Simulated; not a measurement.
The parent structure is ZrO2 in the fluorite structure (space group Fm-3m, No. 225; a = 5.1159 Å).

(Cell as relaxed with PBE.)

Levels (PAW, earlier PAW set): PBE (420 eV, no spin-orbit coupling); PBEsol (420 eV, no spin-orbit coupling).

Each level relaxes its own structure.

```json
[
 {"quantity": "volume per atom", "PBE": "11.16 Å³", "PBEsol": "10.82 Å³"},
 {"quantity": "lattice parameter a", "PBE": "5.116 Å", "PBEsol": "5.064 Å"},
 {"quantity": "band gap", "PBE": "3.32 eV", "PBEsol": "3.33 eV"},
 {"quantity": "gap character", "PBE": "indirect, X → Γ", "PBEsol": "indirect, X → Γ"},
 {"quantity": "electron mass (degenerate bands, along [100])", "PBE": "0.51, 2.1 mₑ", "PBEsol": "0.46, 2.0 mₑ"}
]
```

PBE's volume per atom lies 0.335 Å³ above PBEsol's (3.1 %); PBE's lattice parameter a lies 0.052 Å above PBEsol's (1.0 %); PBE's band gap lies 0.01 eV below PBEsol's; the two agree on the gap character. Neither level is exact; PBEsol is the comparison here, not a measurement.

Effective masses come from finite differences of ±0.01 Å⁻¹. No phonon test of stability was made. This is not the structure that ZrO2 has at room temperature and ambient pressure.
